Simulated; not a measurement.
ZnS under load (space group I-4m2), the program with PBE with spin-orbit coupling, rigid bands. Condition of this run: biaxial stress in (001) of 2 GPa (compression positive) (the target of the relaxation). Band gap 2.22 eV, N_c = 2.05e18 cm⁻³ and N_v = 2.50e19 cm⁻³ at 300 K, conductivity masses along z (a = (0.00, 2.62, 2.74) Å; b = (2.62, 0.00, 2.74) Å; c = (2.62, 2.62, 0.00) Å) of 0.191 mₑ (electrons) and 0.786 mₑ (holes). Take k_BT = 0.02585 eV.

Q: Find the intrinsic carrier density and the intrinsic Fermi level.

A: n_i = √(N_c N_v) exp(−E_g/2k_BT) = 7.16e18 × exp(−42.94) = 1.6e0 cm⁻³. The level lies (k_BT/2) ln(N_v/N_c) = 32 meV from mid-gap (positive towards the conduction band). Each 0.1 eV added to the gap lowers n_i by a factor of 6.9.

Q: What thermal injection velocity √(2k_BT/πm) limits a ballistic channel along the direction named?

A: 1.23e7 cm/s for electrons and 6.07e6 cm/s for holes, a ratio of √(m_h/m_e) = 2.03, for dilute carriers.

Q: What built-in voltage has an abrupt junction with N_A = 1e16 and N_D = 1e17 cm⁻³, all dopants ionised?

A: V_bi = E_g/e − (k_BT/e) ln(N_c N_v/(N_A N_D)) = 2.22 − 0.02585 × 10.84 = 1.94 V, for the computed gap.

Rigid bands with the computed gap; masses take one relaxation time for all states. Geometry: cell and atoms relaxed with PBEsol.
